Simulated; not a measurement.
Consider the energy of configuration A over configuration B. The value is E(A) − E(B).

Cell A: a slab of GaN (wurtzite, P6₃mc) cut along (0001), 36 atoms, hexagonal cell of 6.44 Å (35.9 Å²), symmetry Cm within 0.02 Å, 11.2 Å thick under 15 Å of vacuum, in-plane vectors held at the crystal's; planes from bottom to top: H3 | N4 | Ga4 | N4 | Ga4 | N4 | Ga4 | Ga4N4 | H, its two faces unlike (dipole correction applied); added, foreign or displaced atoms, above the top plane and below the bottom plane: three times H bound to 1 N at 1.03 Å; H bound to 1 Ga at 1.56 Å; spin state with PBE: run without spin, k-point mesh 4×4×1.
```
CELL_PARAMETERS angstrom
      6.43675     0.00000     0.00000
      3.21837     5.57439     0.00000
      0.00000     0.00000    26.24099
ATOMIC_POSITIONS crystal
  N  0.99499 0.99499 0.34392
  Ga 0.16167 0.16167 0.36820
  N  0.99476 0.49546 0.34411
  Ga 0.17512 0.65529 0.36654
  N  0.49546 0.99476 0.34411
  Ga 0.65529 0.17512 0.36654
  N  0.49489 0.49489 0.34215
  Ga 0.65470 0.65470 0.36659
  N  0.16187 0.16187 0.44210
  Ga 0.99507 0.99507 0.46790
  N  0.15879 0.66392 0.44203
  Ga 0.99442 0.49650 0.46734
  N  0.66392 0.15879 0.44203
  Ga 0.49650 0.99442 0.46734
  N  0.66252 0.66252 0.44208
  Ga 0.49444 0.49444 0.46573
  N  0.99725 0.99725 0.54376
  Ga 0.16576 0.16576 0.56913
  N  0.99514 0.49447 0.54242
  Ga 0.16432 0.65832 0.56658
  N  0.49447 0.99514 0.54242
  Ga 0.65832 0.16432 0.56658
  N  0.49319 0.49319 0.54043
  Ga 0.65872 0.65872 0.56647
  N  0.16973 0.16973 0.64876
  Ga 0.99869 0.99869 0.65581
  N  0.16371 0.66243 0.64227
  Ga 0.97554 0.52201 0.67239
  N  0.66243 0.16371 0.64227
  Ga 0.52201 0.97554 0.67239
  N  0.65550 0.65550 0.63978
  Ga 0.49505 0.49505 0.67109
  H  0.99700 0.99700 0.30483
  H  0.99664 0.49164 0.30501
  H  0.49164 0.99664 0.30501
  H  0.49047 0.49047 0.73064
```

Cell B: a slab of GaN (wurtzite, P6₃mc) cut along (0001), 36 atoms, hexagonal cell of 6.44 Å (35.9 Å²), symmetry Cm within 0.02 Å, 11.2 Å thick under 16 Å of vacuum, in-plane vectors held at the crystal's; planes from bottom to top: H3 | N4 | Ga4 | N4 | Ga4 | N4 | Ga4 | Ga2N4 | Ga2 | H, its two faces unlike (dipole correction applied); added, foreign or displaced atoms, above the top plane and below the bottom plane: Ga bound to 3 N at 2.17–2.21 Å; three times H bound to 1 N at 1.03 Å; H bound to 1 Ga at 1.56 Å; spin state with PBE: run without spin, k-point mesh 4×4×1.
```xyz
36
Lattice="6.4367 0.0000 0.0000 3.2184 5.5744 0.0000 0.0000 0.0000 27.0791" Properties=species:S:1:pos:R:3 pbc="T T T"
N      0.0003     0.0002     9.0557
Ga     1.6120     0.9307     9.6893
N      1.6094     2.7902     9.0546
Ga     3.2876     3.6765     9.6403
N      3.2211    -0.0013     9.0546
Ga     4.8277     1.0089     9.6403
N      4.8301     2.7887     8.9941
Ga     6.3697     3.6776     9.6458
N      1.6124     0.9309    11.6292
Ga    -0.0106    -0.0061    12.2760
N      3.2104     3.7187    11.6202
Ga     1.6115     2.7999    12.2916
N      4.8257     0.9209    11.6202
Ga     3.2306    -0.0043    12.2916
N      6.4448     3.7209    11.6283
Ga     4.8252     2.7859    12.2637
N      0.0006     0.0004    14.2350
Ga     1.5913     0.9187    14.8642
N      1.6126     2.7889    14.2700
Ga     3.2483     3.7308    14.9367
N      3.2215     0.0021    14.2700
Ga     4.8552     0.9477    14.9367
N      4.8229     2.7845    14.2337
Ga     6.4089     3.7002    14.9001
N      1.5919     0.9191    16.8968
Ga    -0.0347    -0.0201    17.6667
N      3.2366     3.7359    16.8936
Ga     1.6254     2.8123    17.2056
N      4.8537     0.9350    16.8936
Ga     3.2482     0.0015    17.2056
N      6.4010     3.6956    16.9190
Ga     4.7659     2.7516    18.0688
H      0.0197     0.0114     8.0296
H      1.6065     2.7690     8.0286
H      3.2013     0.0067     8.0286
H      0.0307     0.0177    19.2263
```

All numbers come from an electronic-structure code, plane waves with PAW, the program's default PAW set, cutoff 420 eV, 500 eV for r2SCAN. The structures are at rest with PBE, within the held lattices; other levels are single points on them. HSE06 runs on coarser k-point meshes, mended by the PBE difference between the two meshes. Neutral cells; Fermi-Dirac smearing of at most 0.05 eV in the solids, energies taken to zero width. The lattices are those relaxed with PBE, so at other levels the solids can be strained, which adds to the spread. Larger cells are relaxed from a start prepared with the learned potential CHGNet, on a coarser mesh till forces fall under 0.03 eV/Å, which some starts already meet. A dispersion term (D3(BJ), or D4 for r2SCAN) was computed beside these levels and is taken off wherever the name lacks it. No zero-point or thermal terms. Cells are local rest points, mostly with their start's symmetry. Values are for these cell sizes. Cell A has symmetry Cm within 0.02 Å and got no random move, so less symmetric positions, which may lie lower, weren't tried. Cell B has symmetry Cm within 0.02 Å and got no random move, so less symmetric positions, which may lie lower, weren't tried.

Estimate the value that PBE returns for this input.

0.18 eV for A less B, so B lies lower.

What do the other levels give, and how wide is the spread?


| Method | value (eV) | less PBE |
|---|---|---|
| r2SCAN | 0.22 | 0.04 |
| HSE06 | 0.30 | 0.12 |

The levels shown span 0.12 eV, from PBE (0.18) to HSE06 (0.30).
